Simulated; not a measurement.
rock salt GaN, (110) cell, strained to TaN (GaN held in this type, which need not be the stable form; held in plane at the lattice of TaN) (the substrate's cell is 0.1 % off cubic on its mesh, so the two in-plane strains differ): strain +3.54 and +3.39 % in plane, -1.19 % along the normal after relaxing.

```xyz
4
Lattice="3.1251 0.0000 0.0000 0.0000 4.4130 0.0000 0.0000 0.0000 2.9821" Properties=species:S:1:pos:R:3 pbc="T T T"
Ga     0.0000     0.0000     0.0000
N      0.0000     2.2065     0.0000
Ga     1.5625     2.2065     1.4911
N      1.5625     0.0000     1.4911
```

Methods: PBE (plane waves to 420 eV, PAW); HSE06 (plane waves to 420 eV, PAW). Geometries and values that name no level are of the first. Spin–orbit coupling is left out; PBE gaps are too small against experiment. Its k-point mesh 10×7×11, Fermi–Dirac width 0.01 eV. HSE06 ran on meshes of its own (6×5×7); its edges and gaps are taken over the mesh and over extra points off it, mostly where PBE has its edges.

All levels ran on one geometry.

```json
[
 {"level": "PBE", "mesh": "10×7×11", "gap (eV)": "closed, bands overlapping by 0.2", "valence edge over the mean potential (eV)": "–", "conduction edge (eV)": "–"},
 {"level": "HSE06", "mesh": "6×5×7", "gap (eV)": "0.95", "valence edge over the mean potential (eV)": "5.36", "conduction edge (eV)": "6.31"}
]
```
